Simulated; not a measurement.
## What pressure 0.7 GPa does to R-3m Co7W6

Base system: Co₇W₆ (space group R-3m, No. 166; a = 4.697 Å, c = 25.295 Å (hexagonal axes); ferromagnetic; the μ phase of the Co–W system).

One thing is altered: cell and atoms relaxed at a pressure of 0.7 GPa.

Level of theory: PBEsol (PAW, spin-orbit coupling left out). Γ-centred 9×9×9 mesh, Fermi–Dirac width 0.05 eV.

Lattice parameter a: 4.694 Å (base 4.697 Å)
c/a ratio: 5.385 (base 5.385)
Shortest interatomic distance: 2.345 Å (base 2.347 Å)
Enthalpy H = E + PV relative to the base's energy: +0.05 eV/atom
Band gap: zero (base zero)
Magnetic state: ferromagnetic (base ferromagnetic)
Largest site moment: 0.86 μB (base 0.86 μB)

Final structure:

```xyz
13
Lattice="2.3469 1.3550 8.4259 -2.3469 1.3550 8.4259 0.0000 -2.7100 8.4259" Properties=species:S:1:pos:R:3 pbc="T T T"
Co    -1.1725     0.6769     6.4887
Co     1.1725    -0.6769    18.7890
Co     0.0000    -1.3539     6.4887
Co     0.0000     1.3539    18.7890
Co     1.1725     0.6769     6.4887
Co    -1.1725    -0.6769    18.7890
Co     0.0000     0.0000     0.0000
W      0.0000     0.0000    21.0883
W      0.0000     0.0000     4.1894
W      0.0000     0.0000    16.5160
W      0.0000     0.0000     8.7617
W      0.0000     0.0000    11.3813
W      0.0000     0.0000    13.8964
```

Cost of the whole job for the changed cell (relaxation, final SCF and bands): very roughly 15 core-minutes.

Other magnetic orders, which the real material may have, were not ruled out. Load acts through the strain it causes; cell and atoms are relaxed under it. No phonon test of stability was made. Starting moments died away, wholly or in part, for the base; another magnetic solution may exist.
